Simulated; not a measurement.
Base system: SrO in the rock salt structure (space group Fm-3m, No. 225).

```
CELL_PARAMETERS angstrom
      0.00000     2.59746     2.59746
      2.59746     0.00000     2.59746
      2.59746     2.59746     0.00000
ATOMIC_POSITIONS crystal
  Sr 0.00000 0.00000 0.00000
  O  0.50000 0.50000 0.50000
```

Cartesian axes are those of the cell as printed.

Method: PBE, spin-orbit coupling left out.

One thing is altered: the cell is stretched by 1.00 % along z with no lateral relaxation; the atoms relax in the strained cell.

### Question
Predict the stress tensor and what it implies for the stiffness.

### Answer
Stress of the strained cell less that of the base (GPa, compression positive):
```
  -0.46    0.00    0.00
   0.00   -0.46    0.00
   0.00    0.00   -1.50
```

Then −Δσ_ii/ε with ε = 0.0100 gives relaxed-ion elastic constants: C33 ≈ 150 GPa, C13 ≈ 46 GPa and C23 ≈ 46 GPa.

No phonon test of stability was made.
